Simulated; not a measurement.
Structure of amorphous silicon nitride (Si₃₆N₄₈) (periodic cell):

```
CELL_PARAMETERS angstrom
      9.97189     0.00000     0.00000
      0.00000     9.97189     0.00000
      0.00000     0.00000     9.97189
ATOMIC_POSITIONS crystal
  Si 0.76442 0.92272 0.64518
  Si 0.87598 0.24147 0.93187
  Si 0.11927 0.40900 0.42888
  Si 0.25299 0.86694 0.63957
  Si 0.71187 0.76350 0.10170
  Si 0.98049 0.80906 0.20440
  Si 0.39647 0.78932 0.14173
  Si 0.97260 0.17440 0.60022
  Si 0.12647 0.99700 0.38942
  Si 0.69842 0.02106 0.89519
  Si 0.54344 0.75472 0.57459
  Si 0.08230 0.04968 0.10038
  Si 0.58709 0.24954 0.06670
  Si 0.50290 0.05979 0.63162
  Si 0.94757 0.32639 0.16325
  Si 0.12777 0.55689 0.13891
  Si 0.71805 0.25114 0.68820
  Si 0.32673 0.07977 0.12421
  Si 0.42059 0.35357 0.47187
  Si 0.55404 0.51545 0.72438
  Si 0.40307 0.39270 0.14578
  Si 0.60862 0.00624 0.20016
  Si 0.29813 0.57494 0.62385
  Si 0.76693 0.68970 0.40731
  Si 0.83818 0.37771 0.44650
  Si 0.48777 0.61406 0.30612
  Si 0.59183 0.56332 0.00683
  Si 0.79005 0.56189 0.66036
  Si 0.07868 0.65408 0.81297
  Si 0.27887 0.15509 0.54975
  Si 0.32006 0.59322 0.92615
  Si 0.88888 0.55353 0.94155
  Si 0.71009 0.18728 0.34837
  Si 0.84734 0.95040 0.41973
  Si 0.20364 0.70807 0.38318
  Si 0.17635 0.87311 0.94704
  N  0.37370 0.73467 0.61955
  N  0.28567 0.50356 0.07583
  N  0.60747 0.13037 0.74862
  N  0.82395 0.80922 0.51631
  N  0.59045 0.91715 0.59614
  N  0.83205 0.30245 0.28977
  N  0.54589 0.68320 0.13781
  N  0.43430 0.46541 0.60853
  N  0.48084 0.56117 0.87525
  N  0.04515 0.61402 0.98962
  N  0.18909 0.85606 0.47217
  N  0.79085 0.91461 0.80951
  N  0.56984 0.41654 0.08242
  N  0.22413 0.03358 0.99009
  N  0.44397 0.44226 0.31680
  N  0.22223 0.56027 0.78240
  N  0.88439 0.39730 0.01060
  N  0.07317 0.42174 0.24538
  N  0.19215 0.07206 0.24194
  N  0.40079 0.23119 0.08022
  N  0.44186 0.95491 0.16960
  N  0.69945 0.42056 0.73309
  N  0.98795 0.33273 0.51787
  N  0.98021 0.94550 0.31425
  N  0.59248 0.68983 0.41452
  N  0.34937 0.71146 0.29019
  N  0.74465 0.63820 0.98684
  N  0.45030 0.18145 0.51154
  N  0.18475 0.56740 0.48732
  N  0.82350 0.54412 0.48447
  N  0.25228 0.31218 0.47478
  N  0.81655 0.74050 0.24004
  N  0.70883 0.27400 0.50651
  N  0.13952 0.82185 0.77976
  N  0.71385 0.18269 0.96825
  N  0.33229 0.02239 0.66103
  N  0.30458 0.75997 0.99560
  N  0.70890 0.01015 0.34248
  N  0.60093 0.17757 0.21846
  N  0.85956 0.05066 0.55918
  N  0.89102 0.22162 0.75639
  N  0.68345 0.92901 0.05865
  N  0.03185 0.88656 0.05772
  N  0.11556 0.09621 0.53329
  N  0.92268 0.58838 0.76982
  N  0.09607 0.69068 0.24909
  N  0.98061 0.18194 0.06587
  N  0.64363 0.65586 0.67627
```

Methods: PBE, scalar-relativistic without spin-orbit coupling; HSE06, scalar-relativistic without spin-orbit coupling. Neutral PBE cell, which sets geometry, pressure and energy: sampling: a 2×2×2 Γ-centred mesh; Fermi-Dirac width 0.02 eV; no spin polarisation. Exact exchange is cut at the faces of this 10 Å cell, which leaves hybrid gaps a finite-size error.

The cell was made by melting and quenching with the CHGNet potential and then relaxed with DFT. N atoms were pushed apart under 1.9 Å during the dynamics, to hinder bonds among them. It is the lowest in DFT energy of 2 quenches. It is a model cell: composition and starting density were chosen by hand, and all elements were melted together. No dispersion term was used. Cooling ran many orders faster than in experiment, which tends to leave more defects and strain. A cell of this size samples the disorder only roughly. The volume was free in the relaxation, at fixed shape.

Give the pressure, the energy against reference phases and the spacing of the highest filled and lowest empty levels.


| Quantity | Result |
|---|---|
| Pressure on a 2×2×2 Γ-centred mesh | 0.08 GPa |
| Largest force and stress component on that mesh (the relaxation ran on the zone centre alone) | 0.09 eV/Å and 6.8 GPa |
| Energy relative to beta Si3N4 (lowest mix at this level among the phases computed, not always the ambient ones) | 0.301 eV/atom |
| Level gap on a 2×2×2 Γ-centred mesh (PBE) | 2.72 eV |
| Level gap at the zone centre (PBE) | 2.80 eV |
| Level gap at the zone centre (HSE06) | 4.08 eV |
| Distance between the nearest levels spread over more than a fifth of the atoms or a third of the atoms of their main element (six at least) (PBE, zone centre) | 3.03 eV |

At PBE and the zone centre, how localised are the states just below and above the Fermi level (participation number: the atoms over which a state spreads)?

The highest filled state is spread over 8.0 atoms' worth, largest on N48, with weights by element (charge in smoothed Voronoi cells) N 0.88, Si 0.12. The lowest empty state is spread over 35.8 atoms' worth, largest on Si10, with weights by element (charge in smoothed Voronoi cells) N 0.51, Si 0.49.

At PBE the levels at the filled edge of the gap are localised (band-tail or defect states).

Bonds are counted up to Si-Si 2.60 Å, Si-N 2.12 Å, N-N 1.70 Å. Two cations that share two anions don't count as bonded, nor two that share one unless they lie closer than Si-Si 2.38 Å.

A PBE run started with 1 μB on atoms that lack a bond or may hold spare charge lost its moments; other starts weren't tried.
